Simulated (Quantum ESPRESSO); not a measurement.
# Several settings converged on a (110) slab of CsCl (cut from a parent of space group no. 221; 4 atoms in the cell)

```yaml
crystal:
  lattice:
    - [5.85569, 0.00000, 0.00000]
    - [0.00000, 4.14060, 0.00000]
    - [0.00000, 0.00000, 16.92779]
  atoms:
    - { symbol: Cs, position: [0.25000, 0.00000, 0.41352] }
    - { symbol: Cl, position: [0.75000, 0.50000, 0.41352] }
    - { symbol: Cs, position: [0.75000, 0.00000, 0.58648] }
    - { symbol: Cl, position: [0.25000, 0.50000, 0.58648] }
```

Base method: PBE, PseudoDojo standard norm-conserving (PBE) pseudopotentials (plane waves; Quantum ESPRESSO).

Base settings: ecutwfc = 60 Ry; occupations = smearing; smearing = fd; degauss = 0.00147 Ry; potentials = {Cs: Cs.upf, Cl: Cl.upf}; K_POINTS = automatic 2 3 1 0 0 0; conv_thr = 1e-10 Ry; mixing_beta = 0.3.

The count of work is k-points × plane waves × bands × iterations; it is no time. Core times come from one kind of shared machine, to one figure; runs under 30 s give none.

**The vacuum**

The mesh stays at the base's, so the ladder's end is converged at best in this setting alone.

Only quantities that move along the ladder and can be compared are tabulated; the gap is left out on so coarse a mesh.

```tsv
vacuum between outermost atoms (Å)	free energy less the last step's (meV/atom)	largest difference of a force vector from the last step's (eV/Å)	count of work / last	core time / last (rough)
3.0	-138.15	0.090	0.20	–
5.0	-18.67	0.049	0.24	–
7.0	-1.69	0.005	0.28	–
10.0	-0.07	0.000	0.39	0.5
14.0	0.00	0.000	0.48	0.8
30.0	0.00	0.000	1.0	1
```

Smallest vacuum between outermost atoms (Å) that holds the forces within 0.01 eV/Å of the last step, with all finer ones: 7.0, at 0.28 of the last step's count of work; the step before is off by 0.049 eV/Å.

Smallest vacuum between outermost atoms (Å) that holds the free energy within 2 meV/atom of the last step, with all finer ones: 7.0, at 0.28 of the last step's count of work; the step before is off by 19 meV/atom.

**The k-point mesh**

Only quantities that move along the ladder and can be compared are tabulated.

```csv
K_POINTS,free energy less the last step's (meV/atom),largest difference of a force vector from the last step's (eV/Å),count of work / last,core time / last (rough)
automatic 1 2 1 0 0 0,-16.22,0.041,0.034,0.05
automatic 2 3 1 0 0 0,2.53,0.002,0.068,0.06
automatic 3 3 1 0 0 0,1.15,0.001,0.073,0.1
automatic 4 5 1 0 0 0,0.01,0.000,0.19,0.1
automatic 5 7 1 0 0 0,0.00,0.000,0.25,0.2
automatic 7 9 1 0 0 0,0.00,0.000,0.42,0.3
automatic 11 15 1 0 0 0,0.00,0.000,1.0,1
```

Coarsest K_POINTS that holds the free energy within 2 meV/atom of the last step, with all finer ones: automatic 3 3 1 0 0 0, at 0.073 of the last step's count of work and about 0.1 of the last step's time; the step before is off by 2.5 meV/atom.

Coarsest K_POINTS that holds the forces within 0.01 eV/Å of the last step, with all finer ones: automatic 2 3 1 0 0 0, at 0.068 of the last step's count of work and about 0.06 of the last step's time; the step before is off by 0.041 eV/Å.

**The plane-wave cutoff**

The mesh stays at the base's, so the ladder's end is converged at best in this setting alone.

Only quantities that move along the ladder and can be compared are tabulated; the gap is left out on so coarse a mesh.

```csv
ecutwfc,free energy less the last step's (meV/atom),count of work / last,core time / last (rough)
30 Ry,111.69,0.12,–
36 Ry,34.10,0.14,–
42 Ry,10.25,0.19,0.2
60 Ry,0.25,0.33,0.2
72 Ry,0.08,0.47,0.4
120 Ry,0.00,1.0,1
```

Coarsest ecutwfc that holds the free energy within 0.5 meV/atom of the last step, with all finer ones: 60 Ry, at 0.33 of the last step's count of work and about 0.2 of the last step's time; the step before is off by 10 meV/atom.

On the base run: the starting cell has typed, rounded lattice constants, without a prior relaxation at this level. The slab is cut from that crystal, and its faces are unrelaxed. Its lattice was rescaled by up to half a per cent. Spin polarisation is off, which suits these neutral faces of closed-shell Cs⁺ and Cl⁻ ions; a gap of a slab can lie between surface states.
